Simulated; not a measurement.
Take HgTe in the zinc blende structure (space group F-43m, No. 216; a = 6.6507 Å) as the base. Axes: x, y, z lie along the cube axes.

(Cell as relaxed with PBE.)

Levels (PAW): PBE (420 eV, no SOC); r2SCAN (500 eV, no spin-orbit coupling).

Each level relaxes its own structure.

| base | PBE | r2SCAN |
|---|---|---|
| volume per atom | 36.77 Å³ | 35.49 Å³ |
| lattice parameter a | 6.651 Å | 6.573 Å |
| band gap | zero | zero |

Perturbation: a free-standing slab of 3 layers (6 atoms, 2 a layer) is cut normal to [110], with 15 Å of vacuum and the in-plane cell held at bulk.

| quantity | PBE | r2SCAN |
|---|---|---|
| band gap | 0.72 eV | 1.00 eV |
| excess energy per area of both faces (slab less bulk energy over the cell's area: twice a surface energy) (uncertain by up to 0.03 J/m²) | 0.25 J/m² | 0.34 J/m² |
| valence-band top at Γ (three highest levels, from the VBM) | 0.00, -0.71, -0.71 eV | 0.00, -0.76, -0.80 eV |
| shortest interatomic distance | 2.812 Å | 2.785 Å |

PBE's band gap lies 0.28 eV below r2SCAN's; PBE's excess energy per area of both faces lies 0.09 J/m² below r2SCAN's; PBE's shortest interatomic distance lies 0.027 Å above r2SCAN's (1.0 %). Neither level is exact; r2SCAN is the comparison here, not a measurement.

The excess energy carries the mismatch between the slab's and the bulk's meshes. With Hg and Te present, leaving out spin-orbit coupling can change the band edges. No phonon test of stability was made. The final runs are not spin-polarised. The zero gap of bulk HgTe is a property of the material: it is a semimetal with inverted bands, whose highest filled and lowest empty levels meet at Γ by the cubic symmetry.
